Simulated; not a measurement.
Base system: MoP (space group P-6m2, No. 187; a = 3.2063 Å, c = 3.1738 Å).

The other end (x = 1) is ZrP (space group P-6m2, No. 187; a hypothetical phase, not in the database extracts checked): 18.39 Å³/atom, gap zero; this end may not be an ambient phase.

The values are results of PBEsol (PAW; 420 eV plane waves; no SOC), not measurements.

Modification: Zr replaces 75.0 % of the Mo, ordered in a cell of 8 atoms (starting symmetry Cmm2) and fully relaxed.

Tabulated Pauling electronegativity and covalent radius: Mo 2.16, 1.54 Å; Zr 1.33, 1.75 Å.

Starting cell:

```yaml
crystal:
  lattice:
    - [-3.43170, 0.00000, -3.39694]
    - [3.43170, 0.00000, -3.39694]
    - [0.00000, -5.94388, 0.00000]
  atoms:
    - { symbol: Zr, position: [0.00000, 0.00000, 0.00000] }
    - { symbol: Zr, position: [0.50000, 0.50000, 0.00000] }
    - { symbol: Mo, position: [0.75000, 0.25000, 0.50000] }
    - { symbol: Zr, position: [0.25000, 0.75000, 0.50000] }
    - { symbol: P, position: [0.50000, 0.00000, 0.83333] }
    - { symbol: P, position: [0.00000, 0.50000, 0.83333] }
    - { symbol: P, position: [0.25000, 0.25000, 0.33333] }
    - { symbol: P, position: [0.75000, 0.75000, 0.33333] }
```

### Question
How does this affect the mixing energy and mean first-shell distances?

### Answer
The mixing energy amounts to +0.01 eV/atom (to 0.01 eV only: unlike meshes or grids) (against an end that may be hypothetical); the mean first-shell distances amounts to Mo–P 2.552 Å (end compound 2.438 Å), Zr–P 2.614 Å (end compound 2.655 Å).

Each cell is one ordered arrangement of few atoms, which overstates ordering effects compared with a random alloy. Stability against distortions was not tested. All final runs are without spin polarisation. An odd electron count without spin: MoP and ZrP. ZrP has a high density of states at the Fermi level and may be magnetic at this level.
